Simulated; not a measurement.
Effective masses and thermopower of CaZrF$_{6}$ (Fm-3m)

Given:

```yaml
crystal:
  lattice:
    - [0.00000, 4.25544, 4.25544]
    - [4.25544, 0.00000, 4.25544]
    - [4.25544, 4.25544, 0.00000]
  atoms:
    - { symbol: Ca, position: [0.50000, 0.50000, 0.50000] }
    - { symbol: Zr, position: [0.00000, 0.00000, 0.00000] }
    - { symbol: F, position: [0.76386, 0.23614, 0.23614] }
    - { symbol: F, position: [0.23614, 0.76386, 0.76386] }
    - { symbol: F, position: [0.23614, 0.76386, 0.23614] }
    - { symbol: F, position: [0.76386, 0.23614, 0.76386] }
    - { symbol: F, position: [0.23614, 0.23614, 0.76386] }
    - { symbol: F, position: [0.76386, 0.76386, 0.23614] }
```

Level of theory: PBEsol, rigid bands (plane waves, PAW, scalar-relativistic). How the cell was made: cell and atoms relaxed with PBEsol.

The band gap comes out as 7.01 eV and the electron conductivity mass (300 K, dilute) comes out as 3.6 mₑ. The hole conductivity mass (300 K, dilute) is 5.6 mₑ and the effective density of states N_c (300 K) is 1.0e21 cm⁻³. The effective density of states N_v (300 K) is 2.5e21 cm⁻³ and the density-of-states mass, electrons comes out as 11.8 mₑ. The density-of-states mass, holes comes out as 21 mₑ and the Seebeck coefficient, n-type 1e19 cm⁻³, 300 K comes out as -592 μV/K. The Seebeck coefficient, p-type 1e19 cm⁻³, 300 K is 640 μV/K.

Rigid bands; masses and Seebeck coefficients take one relaxation time τ for all states and one kind of carrier; polarons and phonon drag are left out. Spin-orbit coupling is left out; where it splits the top of the valence band, N_v and the p-type Seebeck coefficient come out somewhat high without it.

Computed structure with no diffraction record at hand here (it may be known, metastable or hypothetical): CaZrF6 (Fm-3m).
